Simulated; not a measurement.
# ZnSe: uniaxial strain ε_zz = +0.50 %

Start from ZnSe in the zinc blende structure (space group F-43m, No. 216; a = 5.733 Å). Axes: x, y, z lie along the cube axes.

Now apply this change: the cell is stretched by 0.50 % along z with no lateral relaxation, atoms relaxed at fixed cell.

Calculations: unnamed code, PBE, PAW, cutoff 420 eV, spin-orbit coupling left out. Settings: 10×10×10 k-points, 0.05 eV Fermi–Dirac smearing.

| quantity | base | changed | shift |
|---|---|---|---|
| space group | F-43m (No. 216) | I-4m2 (No. 119) | – |
| shortest interatomic distance | 248.2 pm | 248.7 pm | +0.41 pm |
| energy relative to the base (free energy F) | 0 meV/atom | +0.2 meV/atom | +0.2 meV/atom |
| pressure (mean of the normal stresses, compression positive) | 0.00 GPa | -0.28 GPa | -0.28 GPa |
| band gap | 1.15 eV | 1.13 eV | -0.025 eV |
| gap character | direct at Γ | direct at Γ | – |
| electron mass | 0.090 mₑ (at Γ) | 0.089 mₑ (at Γ) | – |
| valence-band top at Γ (three highest levels, from the VBM) | 0.00, 0.00, 0.00 eV | 0.00, 0.00, -0.02 eV | – |
| valley order (the lowest conduction-band minima on the path, energy above the VBM, named in the base's zone) | Γ 1.15 eV; L along ⟨111⟩ 2.49 eV | Γ 1.13 eV; L along [111] 2.47 eV | – |
| stress (xx, yy, zz, yz, xz, xy; compression positive) | – | (-0.23, -0.23, -0.40, 0.00, 0.00, 0.00) GPa | – |

Effective masses come from finite differences of ±0.01 Å⁻¹. Stability against distortions was not tested. k-point labels follow each cell's own Brillouin zone.
